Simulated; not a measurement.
## WSe2 (4×4) on HfS2 (√13×√13), twisted by 193.9° (HfS2 octahedral (1T); WSe2 trigonal-prismatic (1H); layers strained to one cell)

Calculation: PBE+D3(BJ) (plane waves to 420 eV, PAW). Spin–orbit coupling is left out; with elements this heavy it can move edges by tenths of an eV. Its k-point mesh 3×3×1, Fermi–Dirac width 0.01 eV. A dipole correction is on.

The height difference between the topmost S and the lowest Se atom is 3.19 Å, the step of the vacuum level across the stack (top less bottom) is -0.18 eV and the in-plane strain of WSe2 against the same sheet relaxed alone is -0.7 %. The interaction energy of the frozen layers is -24.5 meV/Å² and the interaction energy without the D3 term at this geometry is +4.7 meV/Å². The PBE gap over the mesh and listed points off it comes out as 0.07 eV and the valence and conduction edges under the vacuum level of the lower face comes out as 5.22 and 5.15 eV. The valence and conduction offsets, upper less lower, from the shift of the potential inside the sheets is +1.14 and +1.54 eV and the pair of offsets from the separate layers' vacuum levels is +1.30 and +1.70 eV. Without spin–orbit coupling the alignment is type II (staggered), but the gap is so small that this coupling, which raises the valence edge of WSe2 at K, could turn it into type III (broken gap).

```yaml
crystal:
  lattice:
    - [13.04393, 0.00000, 0.00000]
    - [-6.52196, 11.29637, 0.00000]
    - [0.00000, 0.00000, 27.46000]
  atoms:
    - { symbol: S, position: [0.17942, 0.05148, 0.32679] }
    - { symbol: S, position: [0.25579, 0.35797, 0.32663] }
    - { symbol: S, position: [0.33333, 0.66667, 0.32632] }
    - { symbol: S, position: [0.41098, 0.97542, 0.32673] }
    - { symbol: S, position: [0.48733, 0.28184, 0.32712] }
    - { symbol: S, position: [0.56445, 0.58902, 0.32673] }
    - { symbol: S, position: [0.64203, 0.89781, 0.32663] }
    - { symbol: S, position: [0.71816, 0.20549, 0.32712] }
    - { symbol: S, position: [0.79451, 0.51267, 0.32712] }
    - { symbol: S, position: [0.87205, 0.82058, 0.32679] }
    - { symbol: S, position: [0.94852, 0.12795, 0.32679] }
    - { symbol: S, position: [0.02458, 0.43555, 0.32673] }
    - { symbol: S, position: [0.10219, 0.74421, 0.32663] }
    - { symbol: Hf, position: [0.00000, 0.00000, 0.37997] }
    - { symbol: Hf, position: [0.07649, 0.30755, 0.37967] }
    - { symbol: Hf, position: [0.15367, 0.61571, 0.37921] }
    - { symbol: Hf, position: [0.23106, 0.92351, 0.37967] }
    - { symbol: Hf, position: [0.30744, 0.23043, 0.37996] }
    - { symbol: Hf, position: [0.38429, 0.53797, 0.37921] }
    - { symbol: Hf, position: [0.46203, 0.84633, 0.37921] }
    - { symbol: Hf, position: [0.53885, 0.15401, 0.38019] }
    - { symbol: Hf, position: [0.61516, 0.46115, 0.38019] }
    - { symbol: Hf, position: [0.69245, 0.76894, 0.37967] }
    - { symbol: Hf, position: [0.76957, 0.07701, 0.37996] }
    - { symbol: Hf, position: [0.84599, 0.38484, 0.38019] }
    - { symbol: Hf, position: [0.92299, 0.69256, 0.37996] }
    - { symbol: S, position: [0.12750, 0.17948, 0.43287] }
    - { symbol: S, position: [0.20453, 0.48741, 0.43184] }
    - { symbol: S, position: [0.28288, 0.79547, 0.43184] }
    - { symbol: S, position: [0.35926, 0.10280, 0.43296] }
    - { symbol: S, position: [0.43488, 0.40974, 0.43265] }
    - { symbol: S, position: [0.51259, 0.71712, 0.43184] }
    - { symbol: S, position: [0.59026, 0.02513, 0.43265] }
    - { symbol: S, position: [0.66667, 0.33333, 0.43342] }
    - { symbol: S, position: [0.74354, 0.64074, 0.43296] }
    - { symbol: S, position: [0.82052, 0.94802, 0.43287] }
    - { symbol: S, position: [0.89720, 0.25646, 0.43296] }
    - { symbol: S, position: [0.97487, 0.56512, 0.43265] }
    - { symbol: S, position: [0.05198, 0.87250, 0.43287] }
    - { symbol: Se, position: [0.00000, 0.00000, 0.54957] }
    - { symbol: Se, position: [0.00112, 0.25034, 0.54992] }
    - { symbol: Se, position: [0.00089, 0.49933, 0.55027] }
    - { symbol: Se, position: [0.99979, 0.74900, 0.54991] }
    - { symbol: Se, position: [0.24922, 0.99888, 0.54992] }
    - { symbol: Se, position: [0.25100, 0.25078, 0.54991] }
    - { symbol: Se, position: [0.25119, 0.50067, 0.55106] }
    - { symbol: Se, position: [0.24949, 0.74881, 0.55106] }
    - { symbol: Se, position: [0.49845, 0.99911, 0.55027] }
    - { symbol: Se, position: [0.49977, 0.25012, 0.54948] }
    - { symbol: Se, position: [0.50067, 0.50155, 0.55027] }
    - { symbol: Se, position: [0.49933, 0.75051, 0.55106] }
    - { symbol: Se, position: [0.74922, 0.00021, 0.54991] }
    - { symbol: Se, position: [0.74988, 0.24965, 0.54948] }
    - { symbol: Se, position: [0.75035, 0.50023, 0.54948] }
    - { symbol: Se, position: [0.74966, 0.75078, 0.54992] }
    - { symbol: W, position: [0.08271, 0.91619, 0.61145] }
    - { symbol: W, position: [0.08381, 0.16651, 0.61145] }
    - { symbol: W, position: [0.08372, 0.41621, 0.61208] }
    - { symbol: W, position: [0.08263, 0.66589, 0.61207] }
    - { symbol: W, position: [0.33249, 0.91628, 0.61208] }
    - { symbol: W, position: [0.33328, 0.16637, 0.61135] }
    - { symbol: W, position: [0.33411, 0.41673, 0.61207] }
    - { symbol: W, position: [0.33333, 0.66667, 0.61279] }
    - { symbol: W, position: [0.58327, 0.91737, 0.61207] }
    - { symbol: W, position: [0.58311, 0.16676, 0.61125] }
    - { symbol: W, position: [0.58365, 0.41689, 0.61125] }
    - { symbol: W, position: [0.58379, 0.66751, 0.61208] }
    - { symbol: W, position: [0.83349, 0.91729, 0.61145] }
    - { symbol: W, position: [0.83363, 0.16691, 0.61135] }
    - { symbol: W, position: [0.83324, 0.41635, 0.61125] }
    - { symbol: W, position: [0.83309, 0.66672, 0.61135] }
    - { symbol: Se, position: [0.00000, 0.00000, 0.67315] }
    - { symbol: Se, position: [0.99990, 0.24909, 0.67331] }
    - { symbol: Se, position: [0.99909, 0.49892, 0.67349] }
    - { symbol: Se, position: [0.99919, 0.74981, 0.67332] }
    - { symbol: Se, position: [0.24919, 0.00010, 0.67331] }
    - { symbol: Se, position: [0.25019, 0.24938, 0.67332] }
    - { symbol: Se, position: [0.25010, 0.49919, 0.67404] }
    - { symbol: Se, position: [0.24909, 0.74990, 0.67404] }
    - { symbol: Se, position: [0.49982, 0.00091, 0.67349] }
    - { symbol: Se, position: [0.50010, 0.25019, 0.67294] }
    - { symbol: Se, position: [0.50108, 0.50018, 0.67349] }
    - { symbol: Se, position: [0.50081, 0.75091, 0.67404] }
    - { symbol: Se, position: [0.75062, 0.00081, 0.67332] }
    - { symbol: Se, position: [0.74981, 0.24991, 0.67294] }
    - { symbol: Se, position: [0.75009, 0.49990, 0.67294] }
    - { symbol: Se, position: [0.75091, 0.75081, 0.67331] }
```
